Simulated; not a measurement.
Take Nb in the bcc (W type) structure (space group Im-3m, No. 229; a = 3.304 Å; relaxed with 0.1 eV smearing) as the base. Axes: x, y, z lie along the cube axes.

Method: r2SCAN (plane waves to 500 eV, PAW, no SOC).

For the base:

- Shortest interatomic distance = 2.862 Å

One thing is altered: the cell is compressed by 3.00 % along z with no lateral relaxation, atoms relaxed at fixed cell.

### Question
Predict the new energy relative to the base.

### Answer
The energy increases by 13 meV/atom.

The cells carry an imposed strain or load. Whether these cells are dynamically stable was not tested. All final runs are without spin polarisation.

The program is an electronic-structure code.
